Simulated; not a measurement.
Model: beta-cristobalite SiO2(111) with single silanols, 2x2 cell, lowest Si atoms H-capped and held; cell 10.3 x 10.3 Å at 60°; in-plane lattice constant set by hand; about 7 Å thick over the host's atoms, 24 atoms held. Computed with PBE-D3(BJ) (plane waves to 420 eV, PAW). k mesh 1 x 1 x 1. The slab states were run without spin polarisation. No spin-orbit coupling. No Hubbard U. Slab thickness, cell and mesh are as stated and are not converged limits. Energies are static: no zero-point or thermal part. Each state was relaxed from one prepared geometry.

One H2O a cell is brought to the surface left by an earlier step (the surface fragment of WCl6 exchanges a second ligand with a neighbouring O-H group), after HCl has left. Relaxed result near the molecule:

```
atom     x (Å)  y (Å)   z (Å)
------  ------  -----  ------
O(48)    5.307  7.710   9.012
O(50)    6.939  5.298   9.030
O(52)    1.912  3.622   9.147
H(53)    1.889  4.355   9.779
O(54)   10.316  8.658   9.229
H(55)   10.306  9.432   9.809
W(a0)    6.062  6.478  10.247
Cl(a2)   4.183  5.127  10.066
Cl(a3)   7.891  7.828  10.515
Cl(a4)   4.945  7.640  11.918
Cl(a6)   6.858  5.095  11.937
O(c0)    8.118  7.935  14.009
H(c1)    7.912  7.792  13.070
H(c2)    7.449  7.405  14.471
```

Task: What is the adsorption energy against the free H2O and the slab before, and how much of it is dispersion?

Result: -0.12 eV (negative: bound); the D3 term gives -0.08 eV of it. Its closest contacts to the rest of the cell: H(c1)...Cl(a3) 2.56 Å, H(c1)...Cl(a6) 3.11 Å, H(c1)...Cl(a4) 3.19 Å.

The cristobalite slab is an idealised model of a hydroxylated silica surface, not a relaxed bulk phase.
